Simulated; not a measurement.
## Cl on the 1x1 (001) (indexed on the two-atom tetragonal cell) surface of TiAl (cut with top plane Al), one in a 2x2 cell, started at the site 'bridge Al-Al (span 2.8 Å)'

These are PBE (plane waves to 420 eV, PAW) values and carry that method's errors.

Slab: 21 atoms, 7.9 Å thick at the start under the adsorbate (thin: gaps and levels are the slab's own); k 5x5x1, smearing 0.1 eV, dipole-corrected; 8 atoms held, the rest relaxed; symmetry of the start imposed; no spin, no spin-orbit, no U, no dispersion correction. At the end it is bonded to 2 Al. In PBE it is, or lies within 0.03 eV of, the lowest of the starts that converged.

```json
{
  "adsorption energy against ½ Cl2(g)": "-2.56 eV",
  "work_function_of_the_top_face": "4.32 eV",
  "change_of_the_work_function": "0.18 eV",
  "change_of_the_step_from_the_bottom_to_the_top_vacuum_level_against_the_clean_slab": "0.21 eV",
  "energy_released_by_relaxation": "0.19 eV",
  "height of the binding atom over the mean of the host atoms within 0.3 Å of the top one": "2.046 Å",
  "nearest_host_atoms_of_the_binding_atom": "Al at 2.42 Å, Al at 2.42 Å, Al at 3.79 Å",
  "largest_move_of_a_host_atom": "0.08 Å",
  "cost": "very roughly 5 core-minutes"
}
```

A negative adsorption energy means that the adsorbate is more stable on the surface than in its reference.
